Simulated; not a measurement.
# Rutile ZnF2

Level of theory: r²SCAN+rVV10 (PAW).

Numerical settings: plane-wave cutoff 560 eV, 8×8×12 k mesh (along the axes of the cell as run), Fermi–Dirac smearing 0.01 eV, scalar-relativistic PAW data made under PBE.

Cell (relaxed at this level):

```xyz
6
Lattice="4.6810 0.0000 0.0000 0.0000 4.6810 0.0000 0.0000 0.0000 3.1215" Properties=species:S:1:pos:R:3 pbc="T T T"
Zn     0.0000     0.0000     0.0000
Zn     2.3405     2.3405     1.5608
F      1.4178     1.4178     0.0000
F      3.7583     0.9227     1.5608
F      0.9227     3.7583     1.5608
F      3.2632     3.2632     0.0000
```

```
Property                                              Result
------------------------------------------  ----------------
bulk modulus                                         121 GPa
band gap                                    4.22 eV (direct)
pressure derivative B′ of the bulk modulus               5.1
```

Measured, for comparison: band gap 7.5 ± 0.5 eV (temperature not stated, midpoint of the printed range; as tabulated in Kurzydłowski et al. (2020), arXiv:1912.01850). Computed (rounded) less measured: band gap not scored (a reference that its source doubts or gives as a wide range).

Note: the bulk modulus comes from volumes at which shape and atoms were relaxed.

Computed values are for the static lattice.

Computing time: roughly 18 core-minutes.
